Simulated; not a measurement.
```yaml
crystal:
  lattice:
    - [4.20763, 5.12258, 5.22042]
    - [-4.21527, 5.14340, -5.23477]
    - [-5.98693, 5.13016, 5.23200]
  atoms:
    - { symbol: Hf, position: [0.36285, 0.36818, 0.71502] }
    - { symbol: Ta, position: [0.37402, 0.87605, 0.21167] }
    - { symbol: Hf, position: [0.88009, 0.37421, 0.21126] }
    - { symbol: Ta, position: [0.86012, 0.87186, 0.72174] }
    - { symbol: Hf, position: [0.62306, 0.62134, 0.28913] }
    - { symbol: Ta, position: [0.61643, 0.12118, 0.79200] }
    - { symbol: Ta, position: [0.14363, 0.63282, 0.78265] }
    - { symbol: Hf, position: [0.13738, 0.13249, 0.28130] }
    - { symbol: Hf, position: [0.84205, 0.57985, 0.53074] }
    - { symbol: Ta, position: [0.82926, 0.07349, 0.04756] }
    - { symbol: Ta, position: [0.32741, 0.58876, 0.03592] }
    - { symbol: Hf, position: [0.34210, 0.09428, 0.53440] }
    - { symbol: Hf, position: [0.16029, 0.41323, 0.46465] }
    - { symbol: Hf, position: [0.16522, 0.91735, 0.96605] }
    - { symbol: Ta, position: [0.66152, 0.40826, 0.96773] }
    - { symbol: Ta, position: [0.66923, 0.92567, 0.45092] }
    - { symbol: O, position: [0.60120, 0.38983, 0.76804] }
    - { symbol: N, position: [0.58532, 0.88144, 0.27293] }
    - { symbol: N, position: [0.11136, 0.39073, 0.25565] }
    - { symbol: O, position: [0.08763, 0.87962, 0.75892] }
    - { symbol: O, position: [0.40671, 0.62480, 0.22475] }
    - { symbol: N, position: [0.41096, 0.12062, 0.73733] }
    - { symbol: O, position: [0.90307, 0.61386, 0.74795] }
    - { symbol: N, position: [0.89783, 0.10331, 0.23650] }
    - { symbol: N, position: [0.39109, 0.36584, 0.48301] }
    - { symbol: N, position: [0.40739, 0.85935, 0.98831] }
    - { symbol: O, position: [0.89996, 0.35599, 0.98021] }
    - { symbol: O, position: [0.89166, 0.85687, 0.49992] }
    - { symbol: O, position: [0.61003, 0.64985, 0.51496] }
    - { symbol: N, position: [0.60782, 0.14230, 0.01215] }
    - { symbol: N, position: [0.10893, 0.64009, 0.00259] }
    - { symbol: O, position: [0.08512, 0.12775, 0.52424] }
    - { symbol: O, position: [0.18107, 0.48651, 0.65714] }
    - { symbol: O, position: [0.19455, 0.98220, 0.14850] }
    - { symbol: O, position: [0.69160, 0.48086, 0.13453] }
    - { symbol: O, position: [0.69382, 0.98421, 0.64507] }
    - { symbol: O, position: [0.80844, 0.51712, 0.35240] }
    - { symbol: O, position: [0.80655, 0.00643, 0.85522] }
    - { symbol: O, position: [0.31317, 0.52174, 0.85324] }
    - { symbol: O, position: [0.31344, 0.02023, 0.34969] }
    - { symbol: O, position: [0.87406, 0.83994, 0.09908] }
    - { symbol: O, position: [0.86846, 0.32804, 0.61372] }
    - { symbol: O, position: [0.37806, 0.83241, 0.61005] }
    - { symbol: O, position: [0.39444, 0.34643, 0.08925] }
    - { symbol: O, position: [0.10702, 0.16096, 0.89917] }
    - { symbol: O, position: [0.12891, 0.67055, 0.39585] }
    - { symbol: O, position: [0.62137, 0.15544, 0.40110] }
    - { symbol: O, position: [0.62429, 0.66563, 0.88579] }
```

The mixing enthalpy is taken against the end members in the baddeleyite type (which need not be the stable form of every end member), relaxed in the same cell and mesh.

The numbers are results of PBE (plane waves to 420 eV, PAW), not measurements. Spin–orbit coupling is left out; the runs are not spin-polarised; PBE gaps are too small against experiment. Its k-point mesh 3×3×3, Fermi–Dirac width 0.01 eV.

Question: Give the composition and order of this alloy cell, and its volume, bond lengths, mixing enthalpy and gap.

Answer: A 48-atom cell of (Hf,Ta)O(O,N) started in the baddeleyite structure, site fractions Hf 0.500, Ta 0.500, O 0.500, N 0.500, short-range order 0.00 among the nearest mixed sites of the first mixed sublattice (0 is random, a negative value favours unlike neighbours), space group P1 at the end.
The volume per atom is 11.41 Å³ and the Hf–O bonds (within 1.22 times the sum of covalent radii) is 2.168 Å on average, from 2.003 to 2.368 (40). The O–Ta bonds (within 1.22 times the sum of covalent radii) is 2.110 Å on average, from 1.927 to 2.302 (40) and the Hf–N bonds (within 1.22 times the sum of covalent radii) comes out as 2.192 Å on average, from 2.091 to 2.287 (16). The N–Ta bonds (within 1.22 times the sum of covalent radii) comes out as 2.089 Å on average, from 1.977 to 2.231 (16) and the mixing enthalpy per site of the first mixed sublattice is 185 meV. The departure of the mean lattice parameter from Vegard's line comes out as +0.2 % and the PBE gap over the mesh and listed points off it is 2.39 eV.
